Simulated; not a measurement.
BeSe, response to strain

Start from BeSe in the zinc blende structure (space group F-43m, No. 216; a = 5.178 Å). Axes: x, y, z lie along the cube axes.

Strains are applied to the cell and any free atomic positions relax; under biaxial strain the out-of-plane vector relaxes too; under stress the whole cell relaxes.

Calculations: PBE (PAW; 420 eV plane waves; no spin-orbit coupling), earlier PAW set.

Candidates:
(a) biaxial strain +4.20 %, plane normal [111], relaxed out of plane
(b) isotropic strain +0.61 %
(c) uniaxial stress, 5 GPa tension along x

Before the change:

- Smallest direct gap = 4.22 eV

### Question
Order them by smallest direct gap, lowest first.

### Answer
(a) biaxial strain +4.20 %, plane normal [111], relaxed out of plane (3.41 eV), (c) uniaxial stress, 5 GPa tension along x (3.92 eV), (b) isotropic strain +0.61 % (4.09 eV)

Beyond what the load breaks, stability against distortions was not tested.
